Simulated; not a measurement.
Diamond stretched along [001] (C, I4_1/amd under this stress), PBE, rigid bands: Condition of this run: uniaxial stress along [001] of -77 GPa (compression positive) (the target of the relaxation). band gap 3.01 eV, N_c = 3.61e19 cm⁻³ and N_v = 2.26e19 cm⁻³ at 300 K, conductivity masses along y (a = (0.00, 1.77, 1.92) Å; b = (1.77, 0.00, 1.92) Å; c = (1.77, 1.77, 0.00) Å) of 0.487 mₑ (electrons) and 0.465 mₑ (holes). Take k_BT = 0.02585 eV.

Find the intrinsic carrier density and the intrinsic Fermi level.

n_i = √(N_c N_v) exp(−E_g/2k_BT) = 2.86e19 × exp(−58.22) = 1.5e-6 cm⁻³. The level lies (k_BT/2) ln(N_v/N_c) = -6 meV from mid-gap (positive towards the conduction band). Each 0.1 eV added to the gap lowers n_i by a factor of 6.9.

A film of it is 3 nm thick, with its normal along the direction named. Estimate the confinement energies in an infinite well.

ħ²π²/(2m t²) = 0.376 eV·nm²/(m/mₑ × t²) gives 85.8 meV for electrons and 89.9 meV for holes, so the gap would widen to about 3.19 eV. Finite barriers and nonparabolic bands lower this, and with several valleys or bands the heaviest mass along the normal sets the lowest level, not this average.

What thermal injection velocity √(2k_BT/πm) limits a ballistic channel along the direction named?

7.71e6 cm/s for electrons and 7.89e6 cm/s for holes, a ratio of √(m_h/m_e) = 0.977, for dilute carriers.

Rigid, parabolic bands with the computed gap; masses take one relaxation time for all states. Spin-orbit coupling is left out. Geometry: cell and atoms relaxed with PBEsol.
